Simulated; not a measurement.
Consider MgO in the rock salt structure (space group Fm-3m, No. 225; a = 4.215 Å).

Now apply this change: Se replaces 75.0 % of the O, ordered in a cell of 8 atoms (starting symmetry C2/m) and fully relaxed.

The other end (x = 1) is MgSe in the rock salt structure (space group Fm-3m, No. 225): 20.23 Å³/atom, gap 1.78 eV.

Levels (PAW, earlier PAW set): PBEsol (420 eV, no spin-orbit coupling); HSE06 (420 eV, no spin-orbit coupling).

The geometry is relaxed with PBEsol.

- PBEsol band gap = 0.92 eV

### Question
What does HSE06 give at this geometry for the band gap?

### Answer
The band gap rises by 0.98 eV to 1.90 eV.

Single points use the geometry relaxed with PBEsol. Each cell is one ordered arrangement of few atoms, which overstates ordering effects compared with a random alloy. No phonon test of stability was made.
